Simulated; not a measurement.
An input (DFT with PBEsol, PAW potentials and a 420 eV plane-wave cutoff, scalar-relativistic without spin-orbit coupling):

Input:
```yaml
crystal:
  lattice:
    - [4.0400705323, 0, 0]
    - [0, 4.0400705323, 0]
    - [0, 0, 5.7779074493]
  atoms:
    - { symbol: La, position: [0.5, 0, 0.716097818] }
    - { symbol: La, position: [0, 0.5, 0.283902182] }
    - { symbol: O, position: [0, 0, 0.5] }
    - { symbol: O, position: [0.5, 0.5, 0.5] }
    - { symbol: F, position: [0.5, 0.5, 0] }
    - { symbol: F, position: [0, 0, 0] }
basis: { ecutwfc: 420, ecutrho_ratio: 4, xc_grid: 2, fft_grid_basis: typed }
kpoints: { mp_grid: { grid: [8, 8, 6] } }
hamiltonian:
  xc: pbesol
  dispersion: none
  pseudopotentials: { kind: paw }
scf: { occupations: { method: fermi_dirac, width: 0.05 }, convergence: { dr2_threshold: 0.0000000006 } }
output: { forces: true, stress: true }
```

Which symmetry and how many k-points will the program report, and about how many plane waves at Γ?

Space group P4/nmm (ITA 129) with 16 operations, k-points 60 of 384, and 1875 plane waves at Γ.

No phonon test of stability was made. The cell is LaOF (space group P4/nmm, No. 129; a cell from a computed database, its experimental status unchecked).
